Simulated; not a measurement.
## MgTe: isotropic strain −1.50 %

The reference is MgTe in the zinc blende structure (space group F-43m, No. 216; a = 6.368 Å).

Now apply this change: every lattice vector is shortened by 1.50 %, atoms relaxed at fixed cell.

All numbers come from an electronic-structure code, LDA, PAW, cutoff 420 eV, without spin-orbit coupling. Γ-centred 9×9×9 mesh, Fermi–Dirac width 0.05 eV.

The volume per atom decreases by 1.43 Å³ (32.28 Å³ → 30.85 Å³) and the space group is still F-43m (No. 216). The shortest interatomic distance decreases by 4.1 pm (275.7 pm → 271.6 pm) and the energy grows by 8.4 meV/atom. The band gap grows by 0.21 eV to 2.59 eV and the gap character goes from direct at Γ to marginally indirect (Γ to X), with the conduction-band minima at X and Γ almost level. The mean gap deformation potential ΔEg/Δln V is -4.6 eV and the width of the top valence band rises by 0.11 eV, from 1.56 eV to 1.67 eV. The electron mass becomes 0.61 mₑ along k, 0.30 mₑ across (at X) (base: 0.16 mₑ (at Γ)) and the hole mass (degenerate bands, along [100]) changes from 0.19, 0.85, 0.85 mₑ (at Γ) to 0.19, 0.82, 0.82 mₑ (at Γ). The valley order (the lowest conduction-band minima on the path, energy above the VBM, named in the base's zone) goes from Γ 2.38 eV; X along ⟨100⟩ 2.66 eV; L along ⟨111⟩ 3.17 eV to X along ⟨100⟩ 2.59 eV; Γ 2.59 eV; L along ⟨111⟩ 3.29 eV.

Spin-orbit coupling, missing from the scalar runs, can matter with Te. Masses are band curvatures over ±0.01 Å⁻¹ around the edge. Along k means along the line from Γ to the band edge. No phonon test of stability was made.
